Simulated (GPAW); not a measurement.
# Variants of one calculation on TeMoWSe₂S (P3m1, 12 atoms in the cell)

TeMoWSe$_{2}$S is taken in the trigonal space group P3m1 (No. 156), Pearson symbol hP12. Lattice parameters: a = 3.3407 Å, b = 3.3407 Å, c = 38.0867 Å, α = 90.00°, β = 90.00°, γ = 120.00°. Te1 on 1b sees 3 Mo at 2.705 Å (trigonal pyramidal). Te2 on 1b has 3 Mo at 2.706 Å (trigonal pyramidal). Mo1 on 1b is coordinated by 6 Se at 2.549 Å (trigonal prismatic). Mo2 on 1c has 6 Te at 2.705 Å (trigonal prismatic). W1 on 1b is surrounded by 6 Se at 2.554 Å (trigonal prismatic). W2 on 1c is coordinated by 6 S at 2.457 Å (trigonal prismatic). Se1 on 1c sees 3 Mo at 2.549 Å (trigonal pyramidal). Se2 on 1c is coordinated by 3 W at 2.555 Å (trigonal pyramidal). 4 further independent sites are not listed. (Neighbours: up to the widest gap in distance over summed covalent radii, below 1.35, at either atom; cation-cation and far metal-metal contacts left out.)

Base run A: LDA (Perdew-Wang 92), GPAW PAW datasets LDA (gpaw-data 1.0.1) in GPAW, self-consistent single point.

Its settings: mode = pw; ecut = 600 eV; xc = LDA; kpts = 7 7 1; mesh shift (steps) = 0 0 0; occupations.name = fermi-dirac; occupations.width = 0.05 eV; nbands = -4; convergence.density = 1e-05 e/electron; convergence.bands = -2; symmetry.symmorphic = false; symmetry.tolerance = 0.0005; maxiter = 150.

The starting cell comes from a database of computed structures (which also holds hypothetical and non-ambient phases and stackings), without a prior relaxation at this level. Spin-orbit coupling is off. The cell holds a slab of four stacked monolayers (MoSe₂, WS₂, WSe₂ and MoTe₂) with a wide vacuum gap along c, so the pressure is an average over layers and vacuum. Its value of about -5 GPa in the base run shows that the layers are stretched at this level. The 7 × 7 mesh misses the K point, where band edges of such layers often lie, so the true gap can be smaller than the gap on the mesh and can shift differently between runs.

ΔF is the free energy per atom less that of run A. A dash stands where there is no value to compare (another energy zero or no entropy term, no result, no spin, no clean gap, or a mesh too coarse for one). Absolute energies have different zeros for different potentials, functionals, Hubbard and dispersion terms and are not compared across them.

```tsv
run	change	ΔF (meV/atom)	pressure (GPa)	largest force (eV/Å)	gap on the mesh (eV)
A	base	0.00	-5.11	0.788	0.422
B	lattice scaled by 1.015	58.0	-8.08	1.361	0.410
C	setups: default → {Mo: :d,4.0} [LDA (Perdew-Wang 92)+U]	–	-5.03	0.762	0.429
D	convergence.density: 1e-05 e/electron → 2e-05 e/electron; convergence.energy: default → 1e-07 eV/electron; convergence.eigenstates: default → 1e-11	0.00	-5.11	0.788	0.422
E	convergence.density: 1e-05 e/electron → default; convergence.forces: default → 0.01 eV/Å	0.00	-5.11	0.788	0.422
```

Run C against A: The pressure hardly changes (-5.11 to -5.03 GPa), the largest force goes from 0.788 to 0.762 eV/Å and the gap on the mesh hardly changes (0.422 to 0.429 eV).

Run B against A: The free energy goes up by 58.0 meV/atom, the pressure goes from -5.11 to -8.08 GPa, the largest force goes from 0.788 to 1.361 eV/Å and the gap on the mesh goes from 0.422 to 0.410 eV.

Run E against A: The free energy stays essentially unchanged (within 1 meV/atom), the pressure stays at -5.11 GPa, the largest force stays at 0.788 eV/Å and the gap on the mesh stays at 0.422 eV.
